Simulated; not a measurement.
Subject: the energy of the reaction as written. Reaction: 5/6 cell B → cell A. A negative value means that the right-hand side lies lower.

Cell A: a periodic cell of InAs (zinc blende, F-43m) with a thin wurtzite-like band parallel to (111) (four successive In–As layers in hexagonal stacking, the rest cubic), composition In10As10, 16.6 Å² in cross-section and 35.8 Å long, its in-plane vectors held at the host's; spin state with PBE: run without spin, k-point mesh 8×8×1.
```
CELL_PARAMETERS angstrom
      4.37457     0.00000     0.00000
     -2.18729     3.78849     0.00000
      0.00000     0.00000    35.75868
ATOMIC_POSITIONS crystal
  In 0.00000 0.00000 0.00020
  As 0.00000 0.00000 0.07511
  In 0.33333 0.66667 0.10007
  As 0.33333 0.66667 0.17499
  In 0.66667 0.33333 0.19994
  As 0.66667 0.33333 0.27486
  In 0.00000 0.00000 0.29981
  As 0.00000 0.00000 0.37474
  In 0.33333 0.66667 0.39968
  As 0.33333 0.66667 0.47459
  In 0.66667 0.33333 0.49966
  As 0.66667 0.33333 0.57484
  In 0.33333 0.66667 0.59990
  As 0.33333 0.66667 0.67501
  In 0.66667 0.33333 0.70009
  As 0.66667 0.33333 0.77520
  In 0.33333 0.66667 0.80028
  As 0.33333 0.66667 0.87542
  In 0.66667 0.33333 0.90037
  As 0.66667 0.33333 0.97524
```

Cell B: a periodic cell of InAs (zinc blende, F-43m) with two planar defects parallel to (111) (coherent twin boundary), composition In12As12, 16.6 Å² in cross-section and 42.9 Å long, its in-plane vectors held at the host's; spin state with PBE: run without spin, k-point mesh 8×8×1.
```
CELL_PARAMETERS angstrom
      4.37457     0.00000     0.00000
     -2.18729     3.78849     0.00000
      0.00000     0.00000    42.87589
ATOMIC_POSITIONS crystal
  In 0.00000 0.00000 0.00012
  As 0.00000 0.00000 0.06256
  In 0.33333 0.66667 0.08337
  As 0.33333 0.66667 0.14585
  In 0.66667 0.33333 0.16666
  As 0.66667 0.33333 0.22914
  In 0.00000 0.00000 0.24996
  As 0.00000 0.00000 0.31244
  In 0.33333 0.66667 0.33324
  As 0.33333 0.66667 0.39570
  In 0.66667 0.33333 0.41662
  As 0.66667 0.33333 0.47933
  In 0.33333 0.66667 0.50012
  As 0.33333 0.66667 0.56256
  In 0.00000 0.00000 0.58337
  As 0.00000 0.00000 0.64585
  In 0.66667 0.33333 0.66666
  As 0.66667 0.33333 0.72914
  In 0.33333 0.66667 0.74996
  As 0.33333 0.66667 0.81244
  In 0.00000 0.00000 0.83324
  As 0.00000 0.00000 0.89570
  In 0.66667 0.33333 0.91662
  As 0.66667 0.33333 0.97933
```

Computed with an electronic-structure code (plane waves, PAW), the program's default PAW set, cutoff 420 eV, 500 eV for r2SCAN. The structures are at rest with PBE, within the held lattices; other levels are single points on them. HSE06 runs on coarser k-point meshes, mended by the PBE difference between the two meshes. Neutral cells; Fermi-Dirac smearing of at most 0.05 eV in the solids, energies taken to zero width. The lattices are those relaxed with PBE, so at other levels the solids can be strained, which adds to the spread. Larger cells are relaxed from a start prepared with the learned potential CHGNet till forces fall under 0.03 eV/Å, which some starts already meet. A dispersion term (D3(BJ), or D4 for r2SCAN) was computed beside these levels and is taken off wherever the name lacks it. Nuclei at rest; no vibrational terms. The structures are the rest points that the relaxations reached, not proven lowest. The runs are scalar-relativistic, without spin-orbit coupling. Values are for these cell sizes. Cell A has symmetry P3m1 within 0.02 Å and got no random move, so less symmetric positions, which may lie lower, weren't tried. Cell B has symmetry P6₃mc within 0.02 Å and got no random move, so less symmetric positions, which may lie lower, weren't tried.

### Question
Estimate the value that r2SCAN returns for this input.

### Answer
0.04 eV, for 5/6 cell B → cell A.

### Question
List the value at the remaining levels and say how far they part.

### Answer
| Level | value (eV) | less r2SCAN |
|---|---|---|
| PBE | 0.04 | 0.00 |
| HSE06 | 0.04 | 0.00 |

The levels shown span only 0.00 eV, too little to tell them apart.

The program is a quantum-chemistry and plane-wave code.
